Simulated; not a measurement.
We look at the energy of one form of C over another. The value is E(A) − E(B), in meV per atom.

A: C (rhombohedral graphite, ABC stacking, R-3m), 2 atoms in the cell, k-point mesh 16×16×16 on the run's own vectors.
```
CELL_PARAMETERS angstrom
     -1.23247     2.13471     0.00000
     -2.46495     0.00000     0.00000
     -1.23247     0.71157     3.37552
ATOMIC_POSITIONS crystal
  C  0.33338 0.33338 0.99987
  C  0.66662 0.66662 0.00013
```

B: C (hexagonal graphite, AB stacking, P6₃/mmc), 4 atoms in the cell, k-point mesh 18×18×6 on the run's own vectors.
```yaml
crystal:
  lattice:
    - [2.46488, 0.00000, 0.00000]
    - [-1.23244, 2.13465, 0.00000]
    - [0.00000, 0.00000, 6.72775]
  atoms:
    - { symbol: C, position: [0.66667, 0.33333, 0.75000] }
    - { symbol: C, position: [0.00000, 0.00000, 0.75000] }
    - { symbol: C, position: [0.00000, 0.00000, 0.25000] }
    - { symbol: C, position: [0.33333, 0.66667, 0.25000] }
```

Computed with an electronic-structure code (plane waves, PAW), its PAW set soft_1, cutoff 420 eV, 500 eV for r2SCAN. The structures are at rest with PBE+D3(BJ); other levels are single points on them. Neutral cells; Fermi-Dirac smearing of at most 0.05 eV in the solids, energies taken to zero width. The lattices are those relaxed with PBE+D3(BJ), so at other levels the solids can be strained, which adds to the spread. A dispersion term (D3(BJ), or D4 for r2SCAN) was computed beside these levels and is taken off wherever the name lacks it. Static lattices, no vibrational contributions.

Task: Give the value at the level r2SCAN+D4.

Result: 0 meV/atom for A less B, too close to call.

Task: What do the other levels give, and how wide is the spread?

Result: 
```csv
Level,value (meV/atom),less r2SCAN+D4
PBE,-1,-1
PBE+D3(BJ),0,0
```

The levels shown span only 1 meV/atom, too little to tell them apart.

The program is an electronic-structure code.
